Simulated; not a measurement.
## N on the 1x1 (0001) surface of hexagonal WC (cut with top plane W), one in a 2x1 cell, started at the site 'bridge W-W (span 2.9 Å)'

Host crystal: hexagonal WC, a metal or without a clear band gap (PBE).

Computed with PBE (plane waves to 420 eV, PAW).

Slab: 15 atoms, 8.4 Å thick at the start under the adsorbate (thin: gaps and levels are the slab's own); k 6x12x1, smearing 0.1 eV, dipole-corrected; 6 atoms held, the rest relaxed; symmetry of the start imposed; no spin, no spin-orbit, no U, no dispersion correction. At the end it is bonded to 3 W. In PBE it is, or lies within 0.03 eV of, the lowest of the starts that converged.

```
Quantity                                                                                                                                          Value
--------------------------------------------------------------------------------------  ---------------------------------------------------------------
adsorption energy against ½ N2(g)                                                                                                              -1.70 eV
work function of the top face                                                                                                                   5.94 eV
change of the work function                                                                                                                     1.04 eV
change of the step from the bottom to the top vacuum level, against the clean slab                                                              1.01 eV
energy released by relaxation                                                                                                                   3.73 eV
height of the binding atom over the mean of the host atoms within 0.3 Å of the top one                                                          1.133 Å
nearest host atoms of the binding atom                                                                            W at 1.95 Å, W at 2.06 Å, C at 2.58 Å
largest move of a host atom                                                                                                                      0.07 Å
note                                                                                    in the relaxation the adsorbate left its starting site by 0.9 Å
cost                                                                                                              about 4 core-minutes (a rough figure)
```

A negative adsorption energy means that the adsorbate is more stable on the surface than in its reference.
